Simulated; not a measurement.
A. zinc blende ZnS
B. zinc blende InP
C. GaAs (zinc blende, F-43m)
D. LiBr in the rock salt structure

**Question.** Rank these crystals by direction-averaged lattice thermal conductivity at 300 K, highest first (a three-phonon Boltzmann calculation with natural isotopes, PBEsol).

**Answer.** B (91 W/(m K)), A (54 W/(m K)), C (41 W/(m K)), D (2.9 W/(m K))

 Spin-orbit coupling is not included.

The result is for a perfect infinite crystal and omits four-phonon processes.
